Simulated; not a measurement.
BaAl4 (I4/mmm, No. 139)

All values below come from PBE+SOC (plane waves, PAW).

Run with plane-wave cutoff 520 eV, PAW data made under PBE.

Cell (relaxed at this level):

```
Al4Ba
1.0
   -2.28451     2.28451     5.66355
    2.28451    -2.28451     5.66355
    2.28451     2.28451    -5.66355
Ba Al
1 4
Direct
  0.00000   0.00000   0.00000
  0.75000   0.25000   0.50000
  0.25000   0.75000   0.50000
  0.38110   0.38110   0.00000
  0.61890   0.61890   0.00000
```

| Item | Result |
|---|---|
| equilibrium volume per atom | 23.65 Å³/atom |
| equilibrium lattice constant a | 4.569 Å |
| c axis length | 11.327 Å |

Note: the bulk modulus comes from volumes at which shape and atoms were relaxed.

The computed numbers hold no vibrational or temperature effects.

Cost on a shared machine: around 100 core-minutes (rough).
